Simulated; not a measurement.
Start from NbN in the rock salt structure (space group Fm-3m, No. 225; a = 4.411 Å).

One thing is altered: every Nb is replaced by Y; the structure is relaxed again.

Levels (PAW): r2SCAN (500 eV, no spin-orbit coupling); HSE06+SOC (420 eV, spin-orbit coupling included).

The geometry is relaxed with r2SCAN.

| Quantity | Result |
|---|---|
| r2SCAN valence-band top at Γ | 0.00, 0.00, 0.00 eV |
| r2SCAN lowest conduction level above the VBM at special points | X 0.58 eV; U 2.86 eV; K 2.86 eV; Γ 3.56 eV |

**Question.** What does HSE06+SOC give at this geometry for the valence-band top at Γ and lowest conduction level above the VBM at special points?

**Answer.** The valence-band top at Γ (three highest Kramers pairs, from the VBM) becomes 0.00, 0.00, -0.07 eV (r2SCAN: 0.00, 0.00, 0.00 eV); the lowest conduction level above the VBM at special points becomes X 1.07 eV; U 3.48 eV; K 3.48 eV; Γ 4.27 eV (r2SCAN: X 0.58 eV; U 2.86 eV; K 2.86 eV; Γ 3.56 eV). The threefold valence maximum splits by Δso ≈ 0.07 eV.

Single points use the geometry relaxed with r2SCAN. HSE06 gaps are upper bounds (no full band path). The spin-orbit shifts are approximate. The levels and masses belong to the bands next to the band gap. Stability against distortions was not tested. The runs without spin-orbit coupling are not spin-polarised.
